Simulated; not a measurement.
Start of a relaxation of TiO2 (anatase start, 48-atom cell) (held in this type by symmetry, stable or not):

```xyz
48
Lattice="-1.8913 -5.6738 4.8075 5.6738 1.8913 4.8075 -5.6738 5.6738 4.8075" Properties=species:S:1:pos:R:3 pbc="T T T"
Ti    -1.8913    -1.8913     4.8075
Ti     0.0000     0.0000     0.0000
Ti     1.8913    -1.8913     4.8075
Ti    -3.7825     0.0000     9.6150
Ti    -1.8913     1.8913     4.8075
Ti     0.0000     0.0000     9.6150
Ti     1.8913     1.8913     4.8075
Ti     0.0000     3.7825     9.6150
Ti    -1.8913     0.0000     7.2113
Ti     0.0000     1.8913     2.4038
Ti     1.8913     0.0000     7.2113
Ti     1.8913    -3.7825     7.2113
Ti    -1.8913     3.7825     7.2113
Ti    -5.6738     0.0000     7.2113
Ti     1.8913     3.7825     7.2113
Ti     0.0000    -1.8913     2.4038
O     -1.8913     0.0000     9.2030
O      0.0000     1.8913     4.3955
O      1.8913     0.0000     9.2030
O      3.7825     1.8913     4.3955
O     -1.8913     3.7825     9.2030
O     -5.6738     0.0000     9.2030
O     -3.7825     1.8913     4.3955
O      0.0000    -1.8913     4.3955
O     -1.8913    -1.8913     6.7993
O      0.0000     0.0000     1.9917
O      1.8913    -1.8913     6.7993
O     -1.8913     5.6738     6.7993
O     -1.8913     1.8913     6.7993
O      0.0000     0.0000    11.6068
O      1.8913     1.8913     6.7993
O     -5.6738     1.8913     6.7993
O      0.0000     3.7825     7.6233
O      0.0000     0.0000     7.6233
O     -1.8913     1.8913     2.8158
O      3.7825     0.0000     7.6233
O     -1.8913     1.8913    12.4308
O     -3.7825     3.7825     7.6233
O     -3.7825     0.0000     7.6233
O      0.0000    -3.7825     7.6233
O     -1.8913     0.0000     5.2195
O     -1.8913    -3.7825     5.2195
O      1.8913     0.0000     5.2195
O     -3.7825     1.8913    10.0270
O     -1.8913     3.7825     5.2195
O      0.0000     1.8913    10.0270
O      0.0000    -1.8913    10.0270
O      0.0000     5.6738    10.0270
```

Calculation: PBE (plane waves to 420 eV, PAW). Scalar-relativistic, without spin–orbit coupling; the runs are not spin-polarised. Its k-point mesh 3×3×3, Fermi–Dirac width 0.01 eV.

Held fixed: nothing of the cell; free forces relaxed under 0.03 eV/Å.

Question: What does it relax into, and how much energy is released?

Answer: The energy falls by 0.098 eV, and the end has space group I4_1/amd, which the start had and the run cannot lower.

```xyz
48
Lattice="-1.8995 -5.6986 4.8492 5.6986 1.8995 4.8492 -5.6988 5.6988 4.8493" Properties=species:S:1:pos:R:3 pbc="T T T"
Ti    -1.8995    -1.8995     4.8492
Ti     0.0000     0.0000     0.0000
Ti     1.8996    -1.8996     4.8492
Ti    -3.7991     0.0001     9.6984
Ti    -1.8996     1.8996     4.8492
Ti     0.0000     0.0001     9.6984
Ti     1.8995     1.8995     4.8492
Ti    -0.0001     3.7992     9.6984
Ti    -1.8996     0.0001     7.2738
Ti    -0.0001     1.8996     2.4246
Ti     1.8995     0.0000     7.2738
Ti     1.8996    -3.7991     7.2738
Ti    -1.8997     3.7992     7.2738
Ti    -5.6987     0.0002     7.2738
Ti     1.8994     3.7991     7.2738
Ti     0.0000    -1.8995     2.4246
O     -1.8996     0.0001     9.2763
O     -0.0001     1.8996     4.4271
O      1.8995     0.0000     9.2763
O      3.7990     1.8995     4.4271
O     -1.8997     3.7992     9.2763
O     -5.6987     0.0002     9.2763
O     -3.7992     1.8997     4.4271
O      0.0000    -1.8995     4.4271
O     -1.8996    -1.8995     6.8517
O      0.0000     0.0000     2.0025
O      1.8995    -1.8996     6.8517
O     -1.8997     5.6987     6.8517
O     -1.8996     1.8996     6.8517
O     -0.0001     0.0001    11.7009
O      1.8995     1.8995     6.8517
O     -5.6987     1.8997     6.8517
O     -0.0001     3.7991     7.6960
O      0.0000     0.0000     7.6959
O     -1.8996     1.8996     2.8468
O      3.7990     0.0000     7.6959
O     -1.8997     1.8996    12.5452
O     -3.7992     3.7992     7.6960
O     -3.7991     0.0001     7.6960
O      0.0000    -3.7991     7.6959
O     -1.8996     0.0001     5.2713
O     -1.8995    -3.7990     5.2713
O      1.8995     0.0000     5.2713
O     -3.7992     1.8997    10.1206
O     -1.8996     3.7992     5.2714
O     -0.0001     1.8996    10.1205
O      0.0000    -1.8995    10.1205
O     -0.0002     5.6987    10.1206
```
